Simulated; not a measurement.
A self-consistent single point of FeF2 (Cmm2, 6 atoms in the cell) with the unnamed code.

Method of the run: PBEsol+U, default PAW files made with PBE (plane waves; the unnamed code).

```yaml
crystal:
  lattice:
    - [3.26836, -3.27412, 0.00000]
    - [3.26836, 3.27412, 0.00000]
    - [0.00000, 0.00000, 3.32144]
  atoms:
    - { symbol: Fe, position: [0.50000, 0.50000, 0.51505], spin: 4.0 }
    - { symbol: Fe, position: [0.00000, 0.00000, 0.00000], spin: 4.0 }
    - { symbol: F, position: [0.69843, 0.69843, 0.00000] }
    - { symbol: F, position: [0.30157, 0.30157, 0.00000] }
    - { symbol: F, position: [0.19854, 0.80146, 0.50000] }
    - { symbol: F, position: [0.80146, 0.19854, 0.50000] }
```
(The spins are starting values, not results.)

Reference input (self-consistent single point, DFT, PBEsol+U, plane waves, default PAW files made with PBE): basis.ecutwfc = 30.9 Ry; kpoints.mp_grid.grid = 3 3 5; hamiltonian.xc = pbesol; hamiltonian.pseudopotentials = {kind: paw} (the program's default PAW files); hamiltonian.hubbard.sites = [{species: Fe, l: d, u_eff: 5.3}] eV; magnetization.spin_polarized = true; scf.occupations.method = fermi_dirac; scf.occupations.width = 0.0015 Ry. This run's input differs from it in these lines:

Unnamed-code input:
```diff
@@ -14,3 +14,3 @@
 basis:
-  ecutwfc: 30.9 Ry
+  ecutwfc: 27.9 Ry
 kpoints:
```

Output (repeated stretches shortened):

```
SCF iter   1: F=—  HF=-12115.202977 eV  |F-HF|=—  |Δ(HF+E_count)|=         —  Δρ=5.29e-1 (↑1.85e-1 ↓5.29e-1)  dr2=3.16e2  dr2_m=2.49e1  M=3.456 μB ∫|m|=3.456 μB  β_m=0.30  ethr=3.10e-3  ⟨swp⟩=6.1  Hψ=3734  notcnv=0
all-band conjugate gradients solve this SCF's bands
preconditioner: auto → Kerker (q_TF=auto, 2.652 Å⁻¹)
spin=Collinear: Kerker preconditioning applied to the charge; magnetization (m = ρ↑ − ρ↓) channel mixes plain (no charge-response kernel on spin).
   [... lines left out ...]
SCF iter  14: F=—  HF=-12097.489918 eV  |F-HF|=—  |Δ(HF+E_count)|=   5.01e-7  Δρ=1.75e-5 (↑1.44e-5 ↓1.75e-5)  dr2=3.39e-7  dr2_m=2.21e-8  M=8.000 μB ∫|m|=8.005 μB  β_m=0.97  ethr=1.09e-9  ⟨swp⟩=2.0  Hψ=1576  notcnv=0  defer=94
SCF iter  15: F=-12097.489919 eV  HF=-12097.489919 eV  |F-HF|=1.74e-8  |Δ(HF+E_count)|=   1.11e-7  Δρ=4.82e-6 (↑2.96e-6 ↓4.82e-6)  dr2=3.00e-8  dr2_m=1.76e-9  M=8.000 μB ∫|m|=8.005 μB  ethr=1.67e-10  ⟨swp⟩=8.0  Hψ=4488  notcnv=0
SCF 1 converged in 15 iterations: F = -12097.489919 eV  dr2 = 3.00e-8
Crystal: 6 atoms, lattice volume = 71.085 Å³
Symmetry: 2 space group operations
k-points: 16 of 45 (time reversal used)
Initial density: read from a saved state, or passed on in memory by an earlier SCF of this step, an earlier step, the calling program or the single point that …
Starting moments: Σ|m| = 8 μB on 2 of 6 sites; this step starts from the density that it was given
Initial wavefunctions: those read from a saved state, or passed on in memory by an earlier step or the calling program
iter 1 solved again at ethr=4.99e-11 eV; its pass at ethr=1.67e-6 eV (dr2=3.00e-8 eV) is discarded
   [... lines left out ...]
preconditioner: auto → Resta (q_TF=auto, 2.652 Å⁻¹)
spin=Collinear: Resta preconditioning applied to the charge; magnetization (m = ρ↑ − ρ↓) channel mixes plain (no charge-response kernel on spin).
Crystal: 6 atoms, lattice volume = 71.085 Å³
preconditioner: auto → Resta (q_TF=auto, 2.652 Å⁻¹)
spin=Collinear: Resta preconditioning applied to the charge; magnetization (m = ρ↑ − ρ↓) channel mixes plain (no charge-response kernel on spin).
WARN: an SCF from antiferromagnetic starting moments (-4.00, 4.00, 0.00, 0.00, 0.00, 0.00 Bohr magnetons, atom by atom) was not made, by what the run has read …
Absolute magnetization: 8.0048 μB (∫|ρ↑−ρ↓|, with the PAW one-centre terms)
Free energy (F): -12097.489919 eV
Fermi energy:    7.861201 eV
   [... lines left out ...]
--- Stress (GPa, compression-positive) ---
        5.991889       0.000000       0.000000
        0.000000       5.452259       0.000000
        0.000000       0.000000       3.627422
  P = ⅓ Tr σ = 5.0239 GPa (50.239 kbar)
  The stress holds the Pulay correction. Without it, at fixed plane waves, as pw.x and ABINIT print it: P = 1.2212 GPa
Occupation matrices written to occupation_matrices
```

The run converged in 21 iterations. 

The starting cell comes from a database of computed structures (which also holds hypothetical and non-ambient phases and stackings), without a prior relaxation at this level. Its lattice was rescaled by up to half a per cent. One atom was moved a little off its site on purpose. The magnetic order is the one reached from the typed start; others were not searched systematically. With U or open f shells several self-consistent states can exist. The program warned that, by what it read of turns of the moments, another magnetic order lies lower. The unnamed code's pressure includes its estimate of the finite-basis (Pulay) stress. Without the estimate this run gives 1.22 GPa. The cutoff lies below the one recommended for these files.

These are the values that this program gave, and no reference: magnets with a U can end in a higher state.

Cost on one core of a shared machine: roughly 50 s.
